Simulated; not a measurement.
## KNbO3, response to strain

Take KNbO3 in the cubic perovskite structure (space group Pm-3m, No. 221) as the base.

```
KNbO3
1.0
    3.99619     0.00000     0.00000
    0.00000     3.99619     0.00000
    0.00000     0.00000     3.99619
K Nb O
1 1 3
Direct
  0.00000   0.00000   0.00000
  0.50000   0.50000   0.50000
  0.00000   0.50000   0.50000
  0.50000   0.50000   0.00000
  0.50000   0.00000   0.50000
```

Cartesian axes are those of the cell as printed.

Strains are applied to the cell and any free atomic positions relax; under biaxial strain the out-of-plane vector relaxes too; under stress the whole cell relaxes.

Computed with r2SCAN (plane waves to 500 eV, PAW, scalar-relativistic without spin-orbit coupling).

Notes on the quantities. energy relative to the base: free energy F; pressure: mean of the normal stresses, compression positive.

```csv
change,energy relative to the base,space group,gap character,pressure
base,0 meV/atom,Pm-3m (No. 221),"indirect, R → Γ",0.01 GPa
"biaxial strain −0.15 %, plane normal [001], relaxed out of plane",+0.1 meV/atom,P4/mmm (No. 123),"indirect, A → Γ",0.48 GPa
"biaxial strain +4.30 %, plane normal [110], relaxed out of plane",+52 meV/atom,Cmmm (No. 65),"indirect, T → Γ",-9.52 GPa
isotropic strain +2.98 %,+56 meV/atom,Pm-3m (No. 221),"indirect, R → Γ",-14.11 GPa
uniaxial strain ε_yy = −3.49 %,+23 meV/atom,P4/mmm (No. 123),"indirect, A → Γ",8.00 GPa
uniaxial strain ε_zz = +1.19 %,+2.3 meV/atom,P4/mmm (No. 123),"indirect, A → Γ",-2.20 GPa
uniaxial strain ε_zz = +1.57 %,+3.9 meV/atom,P4/mmm (No. 123),"indirect, A → Γ",-2.85 GPa
"uniaxial stress, 5 GPa tension along z",+2.7 meV/atom,P4/mmm (No. 123),"indirect, A → Γ",–
```

Beyond what the load breaks, stability against distortions was not tested. Many cubic perovskites are stable only at high temperature; tilts and polar distortions were not tested. This is not the structure that KNbO3 has at room temperature and ambient pressure. k-point labels follow each cell's own Brillouin zone.

The program is a quantum-chemistry and plane-wave code.
